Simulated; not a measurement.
# bcc Mo (0 0 1) on silicon (0 0 1) (film strained to the substrate, started from cuts of the bulks and a machine-learned relaxation; slabs Si60 and Mo48)

A periodic stack without vacuum, bcc Mo (0 0 1) on silicon (0 0 1) (film strained to the substrate, started from cuts of the bulks and a machine-learned relaxation; slabs Si60 and Mo48): substrate slab Si60, film Mo48, surface cells [[-3, -1], [-1, -2]] and [[-2, 2], [-2, -2]], film strained by -3.3 and -3.3 %, outermost planes Si/Si and Mo/Mo as cut, which need not be the usual terminations.

The start was prepared with a machine-learned potential, and the result is one local minimum, with the in-plane cell held and forces under 0.04 eV/Å; the film can end far from its bulk form.

The numbers are results of PBE (plane waves to 420 eV, PAW), not measurements. Scalar-relativistic, without spin–orbit coupling; the runs are not spin-polarised; PBE gaps are too small against experiment. Its k-point mesh 3×3×1, Fermi–Dirac width 0.05 eV.

| Item | Value |
|---|---|
| interface area | 74.8 Å² |
| period | 24.93 Å |
| heights between the nearest atoms of the two slabs at the two interfaces | 0.38 and 1.21 Å |
| Mo–Si contacts across the interfaces within 1.22 times the sum of covalent radii | 78, mean 2.65 Å |
| hole barrier (PBE) | 0.25 eV |
| electron barrier (PBE) | 0.36 eV |

The two interfaces relaxed to different structures, so the single pair of barriers describes this thin stack as a whole, not either interface alone.

```xyz
108
Lattice="8.6435 -0.0050 0.3405 -0.0019 8.6471 0.2675 0.5035 -1.6919 24.9298" Properties=species:S:1:pos:R:3 pbc="T T T"
Si     7.8464     5.5141     2.2879
Si     4.5083     7.1645     2.4377
Si     4.8385     1.0436     0.9988
Si     1.5015     5.0309     1.6977
Si     0.5460     0.8661     1.0950
Si     4.8190     5.1956     1.0130
Si     2.5990     7.4194     1.0254
Si     2.7231     3.0261     0.9790
Si    -1.7641     3.1303     0.8474
Si     6.8813    -1.1684     0.9803
Si     8.4379     3.0429     4.7835
Si     4.8265     4.6906     4.7249
Si     6.7181     8.3369     4.8709
Si     3.1067     1.3215     4.5442
Si     1.3475     6.6422     4.7043
Si     6.6584     3.8116     3.4634
Si     3.0368     5.6121     3.4730
Si     4.9482     0.5548     3.3231
Si     1.5214     2.1956     2.9484
Si     8.4776     7.6380     3.4073
Si     7.3282     5.5581     7.5788
Si     3.9689     7.2988     7.4893
Si     5.6759     2.1355     7.4036
Si     2.1762     3.8640     7.3167
Si     0.4841     0.3776     7.2075
Si     5.7225     6.4867     6.0831
Si     2.2455     8.2351     6.1585
Si     3.9463     2.9751     6.0355
Si     0.4889     4.7768     5.9129
Si     7.5093     1.3115     6.1224
Si     8.1627     2.8809    10.2286
Si     4.5915     4.6002    10.2850
Si     6.4464    -0.5052    10.0625
Si     2.9764     1.1737    10.0044
Si     1.2295     6.3208    10.1057
Si     6.4065     3.8157     8.9193
Si     3.0167     5.5228     8.7756
Si     4.7730     0.3758     8.6638
Si     1.2993     2.0772     8.5990
Si     8.1924     7.2256     9.0378
Si     7.1182     5.4117    12.7486
Si     3.6539     7.1518    13.0527
Si     5.5046     1.9366    12.8378
Si     1.8393     3.5595    13.0455
Si     0.4301     0.3749    12.6416
Si     5.4034     6.4526    11.5605
Si     2.0686    -0.6197    11.2520
Si     3.6527     2.7813    11.6224
Si     0.3637     4.4983    11.3658
Si     7.3083     1.1400    11.5589
Si     7.8674     3.9349    15.3561
Si     5.6680     6.1430    15.4226
Si     7.8188    -0.2594    15.3817
Si     3.6070    -0.4311    14.9749
Si     1.4778     6.2463    15.1289
Si     5.6889     4.0255    13.9735
Si     3.5074     4.9870    14.1839
Si     5.6630     1.6539    15.1827
Si     1.3119     1.4525    14.6748
Si     8.4004     6.7970    14.0521
Mo     5.6196     5.9593    18.2990
Mo     1.2857     5.9285    18.0953
Mo     3.4336     3.7989    18.0922
Mo     5.6073     1.6794    18.1596
Mo     7.8388     3.8397    18.2583
Mo     1.3056     1.7250    17.9799
Mo     3.4422    -0.5023    18.0326
Mo     7.7881    -0.4917    18.2078
Mo     5.6944     3.8517    16.5695
Mo     1.5756     3.7821    15.6408
Mo     3.4460     1.7253    16.4584
Mo     5.6299    -0.4627    16.5985
Mo     7.8820     1.7565    16.6662
Mo     1.3886    -0.4334    16.4152
Mo     3.4700     5.9598    16.6652
Mo     7.8660     6.0901    16.7072
Mo     5.4979     5.8857    21.4844
Mo     1.1680     5.8865    21.3241
Mo     3.3303     3.7269    21.3215
Mo     5.5000     1.5668    21.3372
Mo     7.6589     3.7285    21.5002
Mo     1.1752     1.5681    21.1920
Mo     3.3273    -0.6011    21.1983
Mo     7.6551    -0.5986    21.3758
Mo     5.5585     3.7725    19.8582
Mo     1.2342     3.7741    19.7160
Mo     3.3926     1.6172    19.7228
Mo     5.5526    -0.5534    19.7507
Mo     7.7244     1.6196    19.8955
Mo     1.2287    -0.5522    19.5898
Mo     3.3901     5.9191    19.8607
Mo     7.7246     5.9281    20.0150
Mo     5.3191     5.7916    24.7530
Mo     1.0218     5.7651    24.5937
Mo     3.2080     3.5864    24.4687
Mo     5.3730     1.4600    24.5348
Mo     7.5609     3.6535    24.7489
Mo     1.0152     1.4742    24.5006
Mo     3.1984    -0.7002    24.4426
Mo     7.5724    -0.7042    24.6835
Mo     5.4469     3.6800    23.0338
Mo     1.0946     3.6753    22.8983
Mo     3.2516     1.4998    22.8945
Mo     5.4357    -0.6501    22.9230
Mo     7.6099     1.5063    23.0962
Mo     1.1014    -0.6409    22.8013
Mo     3.2450     5.8448    23.0427
Mo     7.5942     5.8551    23.2250
```
